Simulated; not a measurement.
Stackings of SnS2 on HfS2

Shifts are of the upper layer in fractions of its own cell; each row is held in its registry by symmetry or ends near it. The vacuum step is the top level less the bottom one. Sheets (HfS2 octahedral (1T); SnS2 octahedral (1T); layers strained to one cell).

Values marked by level come from PBE+D3(BJ) (plane waves to 420 eV, PAW); PBE (plane waves to 420 eV, PAW); r2SCAN (plane waves to 500 eV, PAW). Geometries and values that name no level are of the first. Spin–orbit coupling is left out. The k-mesh is 9×9 and Γ-centred; it misses the M point, where the conduction band edge of these layers lies, so the gaps can come out somewhat too wide and their small differences mean little. A dipole correction is on.

```csv
registry and contact,space group,spacing (Å),energy over the lowest (meV/Å²),vacuum step (eV),PBE gap (eV)
"antiparallel, no shift; facing S atop S",P3m1,3.50,7.1,-0.08,1.10
"antiparallel, shifted by (1/3,2/3); facing atoms over hollows or bridges",P3m1,2.90,0.3,-0.02,1.22
"antiparallel, shifted by (2/3,1/3); facing atoms over hollows or bridges",P3m1,2.98,1.3,+0.05,1.12
"parallel, no shift; facing atoms over hollows or bridges",P3m1,2.89,0.0,+0.04,1.11
"parallel, shifted by (1/3,2/3); facing atoms over hollows or bridges",P3m1,2.99,…,+0.07,1.11
"parallel, shifted by (2/3,1/3); facing S atop S",P3m1,3.50,7.1,-0.11,1.12
```

**Question.** What belongs in the gaps?

**Answer.** 
- parallel, shifted by (1/3,2/3); facing atoms over hollows or bridges, energy over the lowest (meV/Å²): 1.6
